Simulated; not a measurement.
Here is the system:

End structure of a constructed model of the (111) surface of silicon, (√3x√3)R30° Au adatom at T4 (bottom of the slab: 3 F on 3 bottom sites):

```xyz
28
Lattice="5.8018 3.3497 0.0000 -5.8018 3.3497 0.0000 0.0000 0.0000 30.0000" Properties=species:S:1:pos:R:3 pbc="T T T"
Si     0.0000     0.0000     9.8178
Si    -1.9339     3.3497     9.8178
Si     1.9339     3.3497     9.8178
Si    -3.8679     2.2331    10.6074
Si     0.0000     2.2331    10.6074
Si     3.8679     2.2331    10.6074
Si    -3.8843     2.2426    12.9728
Si     0.0000     2.2142    12.9728
Si     3.8843     2.2426    12.9728
Si    -1.9669     1.1356    13.7650
Si     1.9669     1.1356    13.7650
Si     0.0000     4.4281    13.7650
Si    -1.9843     1.1456    16.1375
Si     1.9843     1.1456    16.1375
Si     0.0000     4.4081    16.1375
Si     0.0000     0.0000    16.6253
Si    -1.9339     3.3497    17.0572
Si     1.9339     3.3497    17.0572
Si     0.0000     0.0000    18.8918
Si    -1.9339     3.3497    19.5131
Si     1.9339     3.3497    19.5131
Si    -4.0303     2.3269    20.0665
Si     0.0000     2.0455    20.0665
Si     4.0303     2.3269    20.0665
F      0.0000     0.0000     8.1979
F     -1.9339     3.3497     8.1995
F      1.9339     3.3497     8.1995
Au     0.0000     0.0000    21.6419
```

Set-up: 28 atoms, 13.7 Å thick at the start with caps and adatoms (thin: gaps and levels are the slab's own); mesh 5x5x1; 0.025 eV smearing; dipole correction on; 6 atoms held, the rest relaxed; start symmetry kept, larger cells not searched; no spin (no spin-polarised run to compare, though such a face may carry moments), no spin-orbit, no U. The slab shows no gap over 0.04 eV on its mesh. In PBE it is, or lies within 0.01 eV a 1x1 cell of, the lowest of the 2 structures of its composition computed so far; subsurface sites and larger cells were not tried.

**Question.** What is the computed work function of the top face (unnamed code with PBE)?

**Answer.** 4.78 eV
